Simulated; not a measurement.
Start from TlBr in the CsCl type structure (space group Pm-3m, No. 221; a = 3.9145 Å). Axes: x, y, z lie along the cube axes.

Structures relaxed with the program, PBEsol, PAW, cutoff 420 eV, no spin-orbit coupling.

Base:

Simulated powder pattern, Cu Kα, λ = 1.54184 Å (kinematic, ideal powder, no thermal factors, no anomalous dispersion; the 10 strongest lines at most, above 2 %, up to 2θ = 90°):

```csv
2θ (°),I/Imax (%),hkl
22.72,20,(100)
32.34,100,(110)
39.89,7.0,(111)
46.39,19,(200)
52.25,10.0,(210)
57.68,39,(211)
67.70,12,(220)
72.43,4.9,(221)
77.04,17,(310)
86.03,4.4,(222)
```

Modification: biaxial strain −2.08 %, plane normal [111], relaxed out of plane (Cartesian); in-plane vectors clamped, the third vector and the atoms free.

Q: Predict the new powder pattern.

A: 
Simulated powder pattern, Cu Kα, λ = 1.54184 Å (kinematic, ideal powder, no thermal factors, no anomalous dispersion; the 10 strongest lines at most, above 2 %, up to 2θ = 90°):

| 2θ (°) | d (Å) | I/Imax (%) | hkl |
|---|---|---|---|
| 22.86 | 3.891 | 39 | (100) |
| 32.04 | 2.794 | 100 | (110) |
| 33.05 | 2.710 | 92 | (1 0 -1) |
| 46.69 | 1.945 | 35 | (200) |
| 56.45 | 1.630 | 20 | (211) |
| 58.39 | 1.580 | 37 | (2 1 -1) |
| 59.03 | 1.565 | 18 | (1 1 -2) |
| 66.99 | 1.397 | 12 | (220) |
| 76.76 | 1.242 | 17 | (310) |
| 78.43 | 1.219 | 16 | (3 0 -1) |

The indices refer to the base's conventional cell; one index is shown for lines that coincide. The space group is now R-3m (No. 166).

No phonon test of stability was made.
